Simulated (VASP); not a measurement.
**NaF: stress against strain**

NaF (rock salt, Fm-3m, 12.407 Å³/atom and stress up to 0.12 GPa in the relaxed cell, cube axes along x, y and z) under an equal strain ε along x and y, with z held. PBEsol in VASP (plane waves, PAW), 600 eV, 12×12×12 Γ-centred mesh, Gaussian smearing 0.05 eV; ions are relaxed, or left where forces stay under 0.02 eV/Å, within the symmetry of each cell. Stress is positive for a compressed cell.

Here s stands for strain and y for stress xx.

| strain (%) | stress xx (GPa) |
|---|---|
| -3.00 | ? |
| -1.50 | 1.98 |
| -1.00 | 1.23 |
| -0.50 | 0.53 |
| 0.00 | -0.12 |
| 0.50 | -0.73 |
| 1.00 | -1.29 |
| 1.50 | -1.81 |

The 7 complete rows are fitted with a straight line, y against s. Means: s 0, y -0.030. About the means, the sum of products is -8.8350 and the sum of squares of s is 7.0000; the slope is their ratio. Least squares gives y = -0.030 - 1.2621·s. Residuals (row less fit): 0.117, -0.002, -0.071, -0.090, -0.069, 0.002, 0.113; standard error 0.094 (degrees of freedom: 5). The slope gives the elastic constants C11 + C12 = 126 ± 4 GPa (± standard error of the fit, which holds the terms cut off).

### Question
Predict the withheld y at s = -3.00 from the fit, and compare with the calculation.

### Answer
y = -0.030 - 1.2621 × (-3.0) = 3.756 GPa. The calculation gives 4.57 GPa, 0.814 GPa above the prediction (12.8 % of the range of y in the table). The row lies outside the fitted rows, so this is an extrapolation. From the scatter of the fitted rows alone, a prediction at this place has a standard error of 0.147 GPa, so the miss is 5.5 times that.

A polynomial of degree 2 through the 12 other runs of the series gives 4.51 there, so most of the miss is curvature that the fit leaves out. Rows are the converged runs of the series near zero and its far end, less any whose ions stayed unrelaxed beside relaxed ones; series whose fitted rows scatter by over a few per cent of the range, as at a crossing or softening among them, aren't shown in this form. Most that stay on the fit to the last digits aren't either.
